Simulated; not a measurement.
These are PBE (plane waves to 420 eV, PAW) values and carry that method's errors.

Planar average of the electrostatic potential across the slab, in eV from the Fermi level, for the (001) surface of C54 TiSi2 in its 1x1 cell (cut with top plane 2 Si + Ti, bottom plane 2 Si + Ti), outermost plane spacing 2.14 Å in the ideal cut:

```tsv
z (Å)	V (eV)
3.66	3.71
3.94	3.71
4.22	3.70
4.50	3.70
4.78	3.69
5.06	3.68
5.34	3.66
5.62	3.61
5.91	3.51
6.19	3.31
6.47	2.91
6.75	2.12
7.03	0.54
7.31	-2.63
7.59	-8.42
7.87	-13.93
8.16	-15.97
8.44	-13.58
8.72	-7.93
9.00	-2.76
9.28	-1.64
9.56	-4.71
9.84	-10.71
10.12	-15.18
10.41	-15.50
10.69	-11.48
10.97	-5.34
11.25	-1.63
11.53	-2.08
11.81	-6.66
12.09	-12.63
12.37	-15.78
12.66	-14.45
12.94	-9.31
13.22	-3.57
13.50	-1.47
13.78	-3.57
14.06	-9.31
14.34	-14.45
14.62	-15.78
14.91	-12.63
15.19	-6.66
15.47	-2.08
15.75	-1.63
16.03	-5.34
16.31	-11.48
16.59	-15.50
16.87	-15.18
17.16	-10.71
17.44	-4.71
17.72	-1.64
18.00	-2.76
18.28	-7.93
18.56	-13.58
18.84	-15.97
19.12	-13.93
19.41	-8.42
19.69	-2.63
19.97	0.54
20.25	2.12
20.53	2.91
20.81	3.31
21.09	3.51
21.37	3.61
21.66	3.66
21.94	3.68
22.22	3.69
22.50	3.70
22.78	3.70
23.06	3.71
23.34	3.71
```

Model: 18-atom slab, Si12Ti6, 10.7 Å thick at the start, 9x9x1 mesh, Fermi-Dirac 0.1 eV, dipole correction, all atoms relaxed; start symmetry kept, larger cells not searched; no spin, no spin-orbit, no U.

The vacuum level lies 3.71 eV above the Fermi level over the top face and 3.71 eV above it under the bottom face.
